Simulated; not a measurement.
Base system: AlSb in the zinc blende structure (space group F-43m, No. 216; a = 6.177 Å). Axes: x, y, z lie along the cube axes.

Calculations: r2SCAN, without spin-orbit coupling.

A first run, uniaxial strain ε_xx = +0.85 %, gives secant values C11 ≈ 85 GPa and C12 ≈ 39 GPa from its stress. A second run applies biaxial strain +1.14 %, plane normal [001], relaxed out of plane.

Task: What does linear elasticity predict for −ε⊥/ε∥ in the second run, and what does the run give?

Result: Linear elasticity: 2 C12/C11 = 0.92. The run gives 0.94; any difference comes from nonlinear terms at these strains and numerical noise.

Stability against distortions was not tested.
